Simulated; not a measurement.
A calculation on rock-salt LaN returned lattice constant a 5.337 Å, bulk modulus 117 GPa.

**Question.** Which level of theory produced these numbers?
(A) revPBE
(B) PBE+SOC
(C) BLYP
(D) r²SCAN

**Answer.** A, revPBE

The others give: PBE+SOC 5.310 Å, 121 GPa; r²SCAN 5.305 Å, 131 GPa; BLYP 5.378 Å, 116 GPa.

Unless a cell is named, each level is at its own relaxed cell (BLYP 19.44, PBE+SOC 18.71, r²SCAN 18.66, revPBE 19.01 Å³/atom).

The program's density-functional and Hartree–Fock values are scalar-relativistic unless marked +SOC, with PAW data made under PBE.
